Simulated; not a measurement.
Starting geometry of a relaxation of a model of amorphous In12Ga6Zn6O33, as a machine-learned potential (CHGNet) left it. It is a model cell: composition and starting density were chosen by hand, and all elements were melted together.

```
Ga2In4Zn2O11
1.0
    9.28887     0.00000     0.00000
    0.00000     9.28887     0.00000
    0.00000     0.00000     9.28887
In Ga Zn O
12 6 6 33
Direct
  0.86499   0.82778   0.67383
  0.11737   0.47447   0.37339
  0.87910   0.57696   0.04080
  0.50205   0.93020   0.69421
  0.19684   0.35502   0.01849
  0.61163   0.03597   0.37663
  0.49407   0.48616   0.16581
  0.18599   0.98908   0.85841
  0.91214   0.83799   0.28186
  0.25651   0.82590   0.49493
  0.90317   0.19377   0.49557
  0.57615   0.82198   0.01872
  0.11675   0.64828   0.79552
  0.68130   0.23961   0.75419
  0.27662   0.19082   0.50419
  0.56054   0.66830   0.50901
  0.50149   0.13637   0.02073
  0.11531   0.06953   0.21504
  0.81027   0.27327   0.15368
  0.84446   0.99832   0.96908
  0.84468   0.49481   0.63727
  0.56760   0.33366   0.46763
  0.21660   0.71030   0.13457
  0.37850   0.47540   0.69770
  0.15403   0.78051   0.94097
  0.27630   0.02114   0.62692
  0.69008   0.16167   0.93905
  0.57377   0.39627   0.68012
  0.84275   0.95659   0.46267
  0.92103   0.04796   0.16696
  0.67582   0.84810   0.81446
  0.10897   0.16698   0.38966
  0.91685   0.61384   0.81299
  0.43347   0.18510   0.38759
  0.70459   0.45351   0.10233
  0.52121   0.52222   0.38664
  0.92552   0.42223   0.45247
  0.25000   0.38400   0.54611
  0.42470   0.68663   0.09114
  0.49166   0.85809   0.45468
  0.42535   0.31549   0.02587
  0.22205   0.48661   0.83512
  0.96685   0.99207   0.79728
  0.98092   0.37073   0.07327
  0.55735   0.00316   0.15757
  0.72964   0.22790   0.34795
  0.86567   0.29004   0.69925
  0.75043   0.67119   0.55802
  0.41731   0.98924   0.89870
  0.79555   0.79291   0.08494
  0.16828   0.88381   0.28747
  0.40766   0.69518   0.64722
  0.62527   0.10093   0.61724
  0.19763   0.12451   0.04546
  0.01467   0.64629   0.22765
  0.25623   0.48859   0.20251
  0.08742   0.73585   0.61160
```

All values below come from PBE, scalar-relativistic without spin-orbit coupling (plane waves to 420 eV, PAW). Sampling: the zone centre alone; Fermi-Dirac width 0.02 eV; no spin polarisation. The cell is held.

Cut-offs for bonds: In-In 3.12 Å, In-Ga 2.90 Å, In-Zn 2.90 Å, In-O 2.74 Å, Ga-Ga 2.68 Å, Ga-Zn 2.68 Å, Ga-O 2.16 Å, Zn-Zn 2.68 Å, Zn-O 2.54 Å, O-O 1.58 Å. Two cations that share two anions don't count as bonded, nor two that share one unless they lie closer than In-In 3.04 Å, In-Ga 2.82 Å, In-Zn 2.82 Å, Ga-Ga 2.61 Å, Ga-Zn 2.61 Å, Zn-Zn 2.61 Å.

Problem. What does the relaxation do?

Solution. The energy falls by 4 meV/atom in 9 steps, and the largest force component goes from 0.40 to 0.014 eV/Å. The calculation finished and met its thresholds. Stress components of up to 2.1 GPa stay. Mean coordination at one set of cut-offs (metal atoms count anions alone where O, N, F or Cl are present): In 5.17 to 5.33, Ga 4.00 to 4.00, Zn 4.33 to 4.50, O 3.39 to 3.48.

Problem. Which 6 atoms move most, and how (Å, apart from the cell's own change and a common shift)?

Solution. 
```tsv
atom	dx	dy	dz
In2	-0.11	-0.20	-0.20
O44	0.08	0.02	0.26
O32	-0.01	0.15	-0.10
O50	-0.06	-0.06	0.11
Zn19	-0.06	-0.03	-0.11
O35	-0.03	-0.02	-0.11
```
